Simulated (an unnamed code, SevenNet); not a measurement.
Ladder of methods for the lattice parameter a of cubic perovskite BaHfO3

Reference value: 4.171 Å (measured, room temperature, no zero-point or thermal correction, sources range from 4.171 to 4.180; as tabulated in Zhao et al. (2008), arXiv:0809.3506).

```json
[
 {"level (code)": "SevenNet-l3i5 (SevenNet)", "value (Å)": "4.203", "difference (%)": "+0.77"},
 {"level (code)": "LDA (unnamed code)", "value (Å)": "4.122", "difference (%)": "-1.17"},
 {"level (code)": "PBE (unnamed code)", "value (Å)": "4.206", "difference (%)": "+0.84"},
 {"level (code)": "PBEsol+SOC (unnamed code)", "value (Å)": "4.156", "difference (%)": "-0.36"},
 {"level (code)": "rVV10 (unnamed code)", "value (Å)": "4.217", "difference (%)": "+1.10"},
 {"level (code)": "r²SCAN (unnamed code)", "value (Å)": "4.177", "difference (%)": "+0.14"},
 {"level (code)": "r²SCAN+SOC (unnamed code)", "value (Å)": "4.176", "difference (%)": "+0.12"},
 {"level (code)": "PBE0 (unnamed code)", "value (Å)": "4.175", "difference (%)": "+0.10"},
 {"level (code)": "Hartree–Fock (unnamed code)", "value (Å)": "4.218", "difference (%)": "+1.13"}
]
```

The reference is not for a static lattice or low temperature, so close values are not ranked against it.

The measured value isn't corrected to a static lattice, so vibrations enter the comparison. A static lattice is as a rule a little smaller than the measured one.  Density-functional levels without +SOC have no spin–orbit coupling. SevenNet-l3i5, LDA, PBE, PBEsol+SOC, rVV10, r²SCAN, r²SCAN+SOC, PBE0, Hartree–Fock: the relaxation could not lower the start's symmetry, so the cell can be a saddle point above a distorted one. Cutoffs and k meshes differ between the levels. The unnamed code's density-functional and Hartree–Fock values are scalar-relativistic unless marked +SOC, with PAW data made under PBE.

Machine-learned potentials (SevenNet-l3i5) are trained on DFT data, which may include these solids.

Differences are worked out from the printed values.

The unnamed code is a program for electronic structure.
